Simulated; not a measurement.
## Step by step: energy of configuration A over configuration B

We look at the energy of configuration A over configuration B. The value is E(A) − E(B).

A: a layer of MoS2 (R3m), 80 atoms, hexagonal cell of 15.77 Å (215.3 Å²), symmetry P1, 7.7 Å thick under 15 Å of vacuum, in-plane vectors held at the crystal's; planes from bottom to top: S25 | Mo25 | S25 | CH3 | H; added, foreign or displaced atoms, above the top plane: CH4 with no bond to the solid, its nearest contact C···S 3.49 Å; the host is a cell from a database of computed structures that this text hasn't matched to a measured one; spin state with PBE: run without spin.

B: a layer of MoS2 (R3m), 80 atoms, hexagonal cell of 15.77 Å (215.3 Å²), symmetry P1, 5.2 Å thick under 16 Å of vacuum, in-plane vectors held at the crystal's; planes from bottom to top: S25 | Mo25 | S25 | H | CH3, its two faces unlike (dipole correction applied); added, foreign or displaced atoms, above the top plane: CH3 bound through C to 1 S at 1.81 Å; H bound to 1 S at 1.43 Å; the host is a cell from a database of computed structures that this text hasn't matched to a measured one; spin state with PBE: run without spin.

Setting: static, neutral cells (PAW) whose structures rest at the PBE+D3(BJ) level. The program runs with its default PAW set. Other levels take these structures. The lattices are those relaxed with PBE+D3(BJ), so at other levels the solids can be strained, which adds to the spread. Larger cells are relaxed from a start prepared with the learned potential CHGNet, on a coarser mesh till forces fall under 0.03 eV/Å, which some starts already meet. A dispersion term (D3(BJ), or D4 for r2SCAN) was computed beside these levels and is taken off wherever the name lacks it. No Hubbard U is applied.

Total energies of the cells in eV, at zero smearing width. They compare only within one column; the weights balance every element.

```csv
cell,atoms,weight,r2SCAN,RPBE
A: MoS2(0001) layer with CH4,80,+1,-169869.49043,-169734.89405
B: MoS2(0001) layer with CH3 + H,80,−1,-169866.16628,-169731.32768
```

r2SCAN: (-169869.49043) − (-169866.16628) = -3.324 eV.

RPBE: (-169734.89405) − (-169731.32768) = -3.566 eV.
